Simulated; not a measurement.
```
CELL_PARAMETERS angstrom
      2.55856     0.00000     0.00000
     -1.27928     2.21578     0.00000
      0.00000     0.00000     8.40920
ATOMIC_POSITIONS crystal
  B  0.00000 0.00000 0.99969
  N  0.00000 0.00000 0.18793
  B  0.66667 0.33333 0.25038
  N  0.66667 0.33333 0.43701
  B  0.33333 0.66667 0.49969
  N  0.33333 0.66667 0.68793
  B  0.66667 0.33333 0.75038
  N  0.66667 0.33333 0.93701
```

The numbers are results of PBE (plane waves to 420 eV, PAW), not measurements. No spin–orbit coupling; PBE gaps are too small against experiment. Its k-point mesh 9×9×3, Fermi–Dirac width 0.01 eV.

Q: Which polytype is this, and how does it compare with the cubic form?

A: BN 4H (hchc), stacking ACBC, hexagonality 50 %, space group P6_3mc (a stacking that need not occur in nature); +7.1 meV/atom against 3C, layer spacing over a = 0.8217 (ideal 0.8165), PBE gap 5.50 eV.
